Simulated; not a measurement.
**Hypothetical rock salt ZnSe, pressure series**

Consider ZnSe in the rock salt structure (space group Fm-3m, No. 225; a hypothetical phase, not in the database extracts checked).

```
ZnSe
1.0
    0.00000     2.63524     2.63524
    2.63524     0.00000     2.63524
    2.63524     2.63524     0.00000
Zn Se
1 1
Cartesian
  0.00000   0.00000   0.00000
  2.63524   2.63524   2.63524
```

Cell and atoms are relaxed at each pressure.

Method: DFT with PBEsol, PAW potentials and a 420 eV plane-wave cutoff, without spin-orbit coupling.

```
pressure (GPa)  volume per atom (Å³/atom)
--------------  -------------------------
-2                                 18.782
-1                                 18.536
0                                  18.300
0.3                                18.231
0.7                                18.149
1.5                                17.983
3                                  17.694
7.5                                     ?
10                                 16.605
```

**Question.** Fit the third-order Birch–Murnaghan form P(V) = (3B₀/2)[(V₀/V)^(7/3) − (V₀/V)^(5/3)]·[1 + (3/4)(B₀′ − 4)((V₀/V)^(2/3) − 1)] (squares taken in P) to the rows shown and predict the withheld row.

**Answer.** Least squares on the printed values gives V₀ = 18.301 Å³/atom, B₀ = 81.9 GPa, B₀′ = 4.7; this predicts 16.952 Å³/atom, and the run gives 16.954 Å³/atom, 0.002 higher.

Load acts through the strain it causes; cell and atoms are relaxed under it. No phonon test of stability was made. No other phases were tried under pressure. The base started in Pnma and relaxed to Fm-3m at this level. The final runs are not spin-polarised.
